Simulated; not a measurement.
**A computed series for InSe: pressure series**

Base system: InSe in the beta-GaS type structure (space group P6_3/mmc, No. 194; a = 4.017 Å, c = 16.933 Å; layered, stacked along the Cartesian z axis).

Cell and atoms are relaxed at each pressure.

Level of theory: r2SCAN+rVV10/PAW, no spin-orbit coupling.

Candidates:
(a) pressure 30 GPa
(b) pressure −1 GPa
(c) pressure 60 GPa
(d) pressure 45 GPa
(e) pressure 1.8 GPa

For the base:

```
Property   Result
---------  ------
c/a ratio   4.216
```

Task: Order them by c/a ratio, lowest first.

Result: (e) pressure 1.8 GPa (4.154), (b) pressure −1 GPa (4.356), (a) pressure 30 GPa (4.366), (d) pressure 45 GPa (4.575), (c) pressure 60 GPa (6.175). (b) and (a) lie too close to be ranked firmly at this k-mesh; count them as a near tie.

A case with no gap was solved on a k-mesh chosen for an insulator, which is coarse for it. From pressure 60 GPa on, the axis ratios lie over 15 % from the base's, so the cell there is far from its starting form. Load acts through the strain it causes; cell and atoms are relaxed under it. Whether these cells are dynamically stable was not tested. No other phases were tried under pressure. The final runs are not spin-polarised.
